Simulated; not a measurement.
MgSe: response to strain

Consider MgSe in the rock salt structure (space group Fm-3m, No. 225; a = 5.450 Å).

Strains are applied to the cell and any free atomic positions relax.

Computed with plane-wave PAW DFT at the PBEsol level (unnamed code 420 eV), no spin-orbit coupling.

Notes on the quantities. energy relative to the base: free energy F.

```json
[
 {"isotropic strain (%)": "-3", "energy relative to the base (meV/atom)": "36.4"},
 {"isotropic strain (%)": "-2.5", "energy relative to the base (meV/atom)": "?"},
 {"isotropic strain (%)": "-0.5", "energy relative to the base (meV/atom)": "0.9"},
 {"isotropic strain (%)": "0", "energy relative to the base (meV/atom)": "0.0"},
 {"isotropic strain (%)": "0.5", "energy relative to the base (meV/atom)": "0.9"},
 {"isotropic strain (%)": "1.5", "energy relative to the base (meV/atom)": "7.9"},
 {"isotropic strain (%)": "2", "energy relative to the base (meV/atom)": "13.8"},
 {"isotropic strain (%)": "2.5", "energy relative to the base (meV/atom)": "21.3"},
 {"isotropic strain (%)": "3", "energy relative to the base (meV/atom)": "30.2"}
]
```

Question: Fit ΔE = Aε² + Bε³ (ε in %) to the rows shown and predict the withheld row.

Answer: Least squares on the printed values gives A = 3.70 and B = -0.12 meV/atom (largest residual 0.1 meV/atom); this predicts 24.9 meV/atom, and the run gives 24.9 meV/atom, in agreement.

No phonon test of stability was made.
